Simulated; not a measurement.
The starting structures come from a database of crystals and need not be the phases stable at ambient conditions.

By LDA and PBEsol, the system below comes out a metal.

Given:

```xyz
2
Lattice="3.4388 0.0000 0.0000 0.0143 4.8525 0.0000 -1.7096 -0.0051 1.7194" Properties=species:S:1:pos:R:3 pbc="T T T"
P      0.0036     1.2159     0.0000
P      0.0107     3.6366     0.0000
```

Space group of this cell: P2/m. The cell is taken as given; by PBEsol its mean pressure is -1.3 GPa.

The current runs along the normal of the first two printed vectors. All runs by the program, plane waves and PAW, without spin-orbit coupling; the base is PBEsol.

| run | mean pressure (GPa) | G/A, both spins (10¹⁵ S/m²) |
|---|---|---|
| base | -1.3 | 1.39 |
| all lengths scaled by 0.98 | 6.9 | 1.43 |
| all lengths scaled by 1.02 | -7.3 | 1.38 |
| lda in place of pbesol | -2.6 | 1.40 |
| lengths across the current scaled by 0.98, ions clamped | 4.0 | 1.43 |
| lengths across the current scaled by 1.02, ions clamped | -5.6 | 1.38 |
| lengths along the current scaled by 0.97, ions clamped | 2.5 | 1.40 |
| lengths along the current scaled by 1.03, ions clamped | -4.4 | … |

Task: Fill in the missing entries.

Result: 
- lengths along the current scaled by 1.03, ions clamped, G/A, both spins (10¹⁵ S/m²): 1.42
